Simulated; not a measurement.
System: tetragonal perovskite PbTiO₃. Method: PBE (PAW).

Numerical settings: plane-wave cutoff 520 eV, 6×6×6 k mesh, no spin polarisation, scalar-relativistic PAW data made under PBE.

Computed at the level's own relaxed cell.

Q: Estimate the Voigt–Reuss–Hill shear modulus (Hill average), Poisson ratio, elastic constant C44, elastic constant C11, elastic constant C12, elastic constant C13, elastic constant C33 and elastic constant C66 that the calculation returns.

A: 
* **Voigt–Reuss–Hill shear modulus (Hill average)**: 38.1 GPa
* **Poisson ratio**: 0.248
* **elastic constant C44**: 32.7 GPa
* **elastic constant C11**: 170 GPa
* **elastic constant C12**: 79.3 GPa
* **elastic constant C13**: 44.7 GPa
* **elastic constant C33**: 45.5 GPa
* **elastic constant C66**: 86.7 GPa

Measured, for comparison: elastic constant C44 69 GPa, elastic constant C11 237 GPa, elastic constant C12 90 GPa, elastic constant C13 70 GPa, elastic constant C33 60 GPa, elastic constant C66 104 GPa (room temperature, not corrected to a static lattice; as tabulated in arXiv:0803.1729). Computed (rounded) less measured: elastic constant C44 -53 %, elastic constant C11 -28 %, elastic constant C12 -12 %, elastic constant C13 -36 %, elastic constant C33 -24 %, elastic constant C66 -17 %.

Elastic constants are with the ions relaxed.

Spin–orbit coupling is not included; it can shift volumes and moduli of such heavy elements.

Static lattice: no zero-point or thermal effects.

It cost about 23 core-minutes (a rough figure) of CPU time.
